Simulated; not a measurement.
## The (210) surface of bcc W in its 1x1 cell, outermost plane spacing 0.71 Å in the ideal cut

The numbers are results of PBE (plane waves to 420 eV, PAW), not measurements.

Model: 15-atom slab, 10.0 Å thick at the start (thin: gaps and levels are the slab's own), 12x6x1 mesh, Fermi-Dirac 0.1 eV, dipole correction, all atoms relaxed; held to the start's symmetry, so lower structures may exist; no spin, no spin-orbit, no U.

```yaml
surface energy (mean of both faces): 3.73 J/m²
surface_energy_before_relaxation: 3.96 J/m²
work_function_of_the_top_face: 4.29 eV
energy_released_by_relaxation: 0.63 eV
cost: very roughly 10 core-minutes
```
